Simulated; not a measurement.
Start from Bi in the A7 type structure (space group R-3m, No. 166; a = 4.533 Å, c = 11.654 Å (hexagonal axes)).

The other end (x = 1) is Sb (space group R-3m, No. 166): 29.76 Å³/atom, gap zero.

The values are results of PBE-D3(BJ) (PAW; 420 eV plane waves; without spin-orbit coupling), not measurements.

Base values:

| Property | Result |
|---|---|
| Band gap | zero |
| Volume per atom | 34.57 Å³ |

It is then changed as follows: a fraction x = 0.667 of the Bi sites is given to Sb, ordered in a cell of 6 atoms (starting symmetry Cm) and fully relaxed.

Starting cell:

```yaml
crystal:
  lattice:
    - [-2.19423, -3.80052, 0.00000]
    - [-4.38846, 2.53368, -3.76051]
    - [6.58270, -1.26684, -3.76051]
  atoms:
    - { symbol: Sb, position: [0.84188, 0.60469, 0.68375] }
    - { symbol: Sb, position: [0.17521, 0.93803, 0.35042] }
    - { symbol: Sb, position: [0.50854, 0.27136, 0.01709] }
    - { symbol: Bi, position: [0.49146, 0.72864, 0.98291] }
    - { symbol: Sb, position: [0.82479, 0.06197, 0.64958] }
    - { symbol: Bi, position: [0.15812, 0.39531, 0.31625] }
```

Task: How does this affect the band gap?

Result: The band gap remains zero.

Task: What happens to the volume per atom?

Result: The volume per atom shrinks by 3.08 Å³, from 34.57 Å³ to 31.49 Å³.

These are small ordered cells, not random alloys; other orderings at the same x differ. Spin-orbit coupling, missing from the scalar runs, can matter with Bi and Sb. No phonon test of stability was made. The final runs are not spin-polarised. A zero or small gap of BiSb2 can be the functional's error rather than a property of the material.
